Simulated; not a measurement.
Li2Se: energy against volume

Li2Se (antifluorite, Fm-3m, 18.057 Å³/atom and stress up to 0.01 GPa in the relaxed cell, cube axes along x, y and z) under an equal strain ε along all three axes. PBE in a plane-wave DFT program (PAW, default set), 420 eV, 10×10×10 Γ-centred mesh, Fermi-Dirac smearing 0.05 eV; ions are relaxed, or left where forces stay under 0.02 eV/Å, within the symmetry of each cell.

Here V stands for volume and E for E less E0.

```csv
volume (Å³/atom),E less E0 (meV/atom),pressure (GPa)
16.4799,?,?
16.9949,7.25,2.30
17.2563,4.02,1.67
17.5204,1.76,1.08
17.7872,0.44,0.52
18.0567,0.00,0.00
18.3290,0.42,-0.49
18.6039,1.66,-0.95
18.8815,3.68,-1.38
19.1620,6.45,-1.78
```

Fit E of the 9 rows that show it with the third-order Birch-Murnaghan form, a cubic in V^(-2/3). With u = V^(-2/3) - 0.145, the rows have u = 0.006282, 0.004750, 0.003242, 0.001756, 0.000292, -0.001151, -0.002571, -0.003971, -0.005350. Least squares gives E = 0.018 - 117.3·u + 202388·u² - 75195·u³. Residuals (row less fit): 0.001, 0.001, -0.002, 0.004, -0.001, -0.001, 0.001, 0.000, 0.000; standard error 0.002 (degrees of freedom: 5). Its minimum lies at u = 0.000290, so V0 = (0.145290)^(-3/2) = 18.06. There d²E/du² = 404600 and d³E/du³ = -451200, so B0 = (4/9) × 18.06^(-7/3) × 404600 × 0.160218 = 33.7 GPa (the last factor turns the table's units into GPa), and B0' = 4 + (2/3) × 0.145290 × (-451200)/404600 = 3.9. B0' rests on the cubic coefficient alone and has a standard error of well under 0.1 from these residuals.

Question: Estimate the missing E (V = 16.4799); what did the run itself give?

Answer: u = 0.009418, so E = 0.018 - 117.3 × 0.009418 + 202388 × 0.009418² - 75195 × 0.009418³ = 16.802 meV/atom. The calculation gives 16.80 meV/atom, which the fit meets to the printed digits. The row lies outside the fitted rows, so this is an extrapolation. The scatter of the fitted rows lies at the last printed digit.

Other structures, which can take over under pressure, weren't tried. The same form fitted to the pressure column gives B0' = 3.9; series where the two differ by over 0.4 aren't shown. Rows are the converged runs of the series near zero and its far end, less any whose ions stayed unrelaxed beside relaxed ones; series whose fitted rows scatter by over a few per cent of the range, as at a crossing or softening among them, aren't shown in this form.
